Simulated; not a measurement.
Output of an unnamed-code run (abridged):

```
Pseudopotentials: kind: paw
Pseudopotential: Li, paw, valence charge 3
Pseudopotential: Se, paw, valence charge 16
Crystal: 3 atoms, lattice volume = 54.395 Å³
Basis set: ecut = 420 eV, 1067 PW (Γ), exchange–correlation on 60×60×60 points (8 copies of the dense FFT grid, shifted against one another)
Bands: 15, of which v1, the nominal top of the filled ones, is band 11 counted from 1 (10 counted from 0)
Symmetry: 48 space group operations
Space group: Fm-3m (ITA 225), of the structure as read, at distance tolerance 3.8e-5 Å
k-points: 10 of 125
Initial density: superposition of atomic densities (neutral atoms: chi_scale 0, normalization atom), corrected by the library's trained network
Initial wavefunctions: pseudopotential atomic-orbital guess
Eigensolver: davidson
Functional: x = pbe(κ = 0.804, μ = 0.2195149727645171), c = pbe(β = 0.06672455060314922)
SCF iter   1: F=—  HF=-5882.264168 eV  |F-HF|=—  |Δ(HF+E_count)|=         —  Δρ=4.50e-4  dr2=1.19e-4  ethr=1.77e-3  ⟨swp⟩=3.7  Hψ=619  notcnv=0  defer=7
all-band conjugate gradients solve this SCF's bands
preconditioner: auto → none
SCF iter   2: F=—  HF=-5882.264036 eV  |F-HF|=—  |Δ(HF+E_count)|=   1.31e-4  Δρ=3.53e-4  dr2=1.11e-4  ethr=5.43e-7  ⟨swp⟩=2.0  Hψ=364  notcnv=0  defer=16
SCF iter   3: F=—  HF=-5882.264003 eV  |F-HF|=—  |Δ(HF+E_count)|=   3.37e-5  Δρ=1.64e-4  dr2=2.04e-5  ethr=5.05e-7  ⟨swp⟩=2.5  Hψ=221  notcnv=0  defer=6
SCF iter   4: F=—  HF=-5882.264011 eV  |F-HF|=—  |Δ(HF+E_count)|=   8.16e-6  Δρ=6.61e-5  dr2=3.54e-6  ethr=9.27e-8  ⟨swp⟩=2.0  Hψ=267  notcnv=0  defer=11
SCF iter   5: F=—  HF=-5882.264010 eV  |F-HF|=—  |Δ(HF+E_count)|=   1.08e-6  Δρ=3.19e-5  dr2=8.25e-7  ethr=1.61e-8  ⟨swp⟩=2.1  Hψ=175  notcnv=0  defer=7
SCF iter   6: F=—  HF=-5882.264010 eV  |F-HF|=—  |Δ(HF+E_count)|=   3.33e-7  Δρ=1.29e-5  dr2=1.38e-7  ethr=3.75e-9  ⟨swp⟩=2.2  Hψ=202  notcnv=0  defer=6
SCF iter   7: F=-5882.264009 eV  HF=-5882.264009 eV  |F-HF|=9.93e-9  |Δ(HF+E_count)|=   6.21e-8  Δρ=3.27e-6  dr2=8.88e-9  ethr=4.55e-10  ⟨swp⟩=5.7  Hψ=619  notcnv=0
SCF 1 converged in 7 iterations: F = -5882.264009 eV  dr2 = 8.88e-9
SCF converged after 7 iterations
Free energy (F): -5882.264009 eV
Harris-Foulkes:  -5882.264009 eV  (|F-HF|=9.93e-9)
Internal energy: -5882.264009 eV  (E = F + TS)
E sigma→0 (E₀):  -5882.264009 eV
Fermi energy:    3.369161 eV
--- Per-component energies (eV) ---
  E_band       = -590.897791
  E_kinetic    = 164.099358
  E_local      = -3024.916803  (includes V_loc(G=0)·N_el)
  E_nonlocal   = -662.863406
  E_hartree    = 1433.101665
  E_xc         = -127.081506
  E_vxc        = -127.718565  (∫ρ·V_xc dr)
  E_paw        = -1952.998851  (= ΣΔE_a)
  E_vpaw       = 194.304701  (= ΣTr[D̂ρ^β])
  E_aug_tail   = -0.000689  (compensation charges beyond the density's cutoff)
  E_ewald      = -1711.603777
  E_smearing   = -0.000000  (= −TS)
  E_closure    = 0.000000  (closes the sum)
  Σ components = -5882.264009   (vs F -5882.264009, Δ=0.00e0)
--- Forces (eV/Å), atoms counted from 1 ---
  atom   1  Li    -0.00000000    -0.00000000     0.00000000
   [... zero for the other atoms too ...]
  max |Σ_I F_I| component: 9.25e-18 eV/Å
--- Stress (GPa, compression-positive) ---
       -0.125689       0.000000      -0.000000
        0.000000      -0.125689       0.000000
        0.000000      -0.000000      -0.125689
  P = ⅓ Tr σ = -0.1257 GPa (-1.257 kbar)
  The stress holds the Pulay correction. Without it, at fixed plane waves, as pw.x and ABINIT print it: P = -0.1292 GPa
--- Band table (eV; the first three rows and the last of 10) ---
  k-point 0: bands = ["-42.2129", "-42.2129", "-42.2129", "-42.2088", "-42.2088", "-41.3407", "-41.3174", "-8.0104", "3.3692", "3.3692", "3.3692", "6.7289", "8.9938", "8.9938", "8.9938"]
  k-point 1: bands = ["-42.2132", "-42.2128", "-42.2128", "-42.2088", "-42.2088", "-41.3383", "-41.3191", "-7.8950", "2.0548", "3.1641", "3.1641", "7.6378", "9.4479", "9.4479", "9.8563"]
  k-point 2: bands = ["-42.2137", "-42.2128", "-42.2128", "-42.2088", "-42.2088", "-41.3320", "-41.3244", "-7.6891", "0.6825", "2.8898", "2.8898", "8.3506", "9.4053", "9.4053", "11.1121"]
  k-point 9: bands = ["-42.2137", "-42.2132", "-42.2127", "-42.2088", "-42.2087", "-41.3300", "-41.3257", "-7.5669", "1.1421", "1.7019", "2.0825", "8.2797", "9.7784", "10.7017", "12.7888"]
```

The structure:

```
CELL_PARAMETERS angstrom
      0.00000     3.00729     3.00729
      3.00729     0.00000     3.00729
      3.00729     3.00729     0.00000
ATOMIC_POSITIONS crystal
  Li 0.75000 0.75000 0.75000
  Li 0.25000 0.25000 0.25000
  Se 0.00000 0.00000 0.00000
```

**Question.** Write an input that gives this output.

**Answer.** Other spellings and defaults could give the same log, and not every line can be read from it. The input that was run (DFT, PBE, plane waves, default PAW files):

Unnamed-code input:
```yaml
crystal:
  lattice:
    - [0.000000, 3.007293, 3.007293]
    - [3.007293, 0.000000, 3.007293]
    - [3.007293, 3.007293, 0.000000]
  atoms:
    - { symbol: Li, position: [0.750000, 0.750000, 0.750000] }
    - { symbol: Li, position: [0.250000, 0.250000, 0.250000] }
    - { symbol: Se, position: [0.000000, 0.000000, 0.000000] }
basis:
  ecutwfc: 420.0
kpoints:
  mp_grid: { grid: [5, 5, 5] }
hamiltonian:
  xc: pbe
  pseudopotentials: { kind: paw }
scf:
  occupations: { method: fixed }
output:
  forces: true
  eigenvalues: true
  stress: true
```

The starting cell comes from a database of computed structures (which also holds hypothetical and non-ambient phases and stackings), without a prior relaxation at this level. Its lattice was rescaled by a random factor within 2.5 % of one. The unnamed code's pressure includes its estimate of the finite-basis (Pulay) stress.

The unnamed code is an electronic-structure program.
